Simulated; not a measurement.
Sc under a change: tensor shear ε_xz = +1.43 %

Base system: Sc in the hcp (Mg type) structure (space group P6_3/mmc, No. 194; a = 3.318 Å, c = 5.186 Å; relaxed with 0.1 eV smearing). Axes: x lies along a and z along c of the hexagonal cell.

Now apply this change: tensor shear ε_xz = +1.43 % (engineering shear γ = 0.0286), atoms relaxed at fixed cell.

Method: PBE, scalar-relativistic without spin-orbit coupling. Settings: 20×20×11 k-points, 0.1 eV Fermi–Dirac smearing.

* **Volume per atom**: 24.72 Å³ (base 24.72 Å³)
* **Space group**: C2/c (No. 15) (base P6_3/mmc (No. 194))
* **Shortest interatomic distance**: 3.186 Å (base 3.224 Å)
* **Energy relative to the base (free energy F)**: +1.9 meV/atom
* **Pressure (mean of the normal stresses, compression positive)**: 0.0 GPa (base 0.0 GPa)
* **Band gap**: zero (base zero)
* **Stress (xx, yy, zz, yz, xz, xy; compression positive)**: (0.0, 0.0, 0.0, 0.0, -0.9, 0.0) GPa

The cells carry an imposed strain or load. Whether these cells are dynamically stable was not tested. The final runs are not spin-polarised.
